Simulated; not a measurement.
Results of PBE (plane waves, hard PAW) for rutile CoF2.

Settings: plane-wave cutoff 1050 eV, magnetic order afm, spin-polarised with opposed moments.

Computed at the level's own relaxed cell.

Q: Predict the equilibrium volume per atom, lattice parameter a and lattice parameter c.

A: 
- equilibrium volume per atom: 12.01 Å³/atom
- lattice parameter a: 4.737 Å
- lattice parameter c: 3.212 Å

Note: the magnetic order was assumed, not searched for or taken from measurement.

Static lattice: no zero-point or thermal effects.

The result took around 12 core-minutes (rough).

The program is a code for electronic structure.
